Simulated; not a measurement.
# CsCl-type LiH (model structure): properties by level of theory

```tsv
level (code)	equilibrium lattice constant a (Å)	formation enthalpy (eV/atom)
PBE	2.507	-0.182
PBE-D4	2.492	-0.248
rVV10	2.508	-0.240
r²SCAN	2.502	-0.227
HSE06	2.494	-0.208
```

Caveats: hybrids on metals are sensitive to the k mesh and can open a false gap (HSE06). The program's density-functional and Hartree–Fock values are scalar-relativistic unless marked +SOC, with PAW data made under PBE.

Computed values are for the static lattice.

A model structure was made by putting elements into a prototype or built by hand; it is no filed structure, need not be a known phase, and can be a saddle point held by its symmetry.

The program is an electronic-structure code.
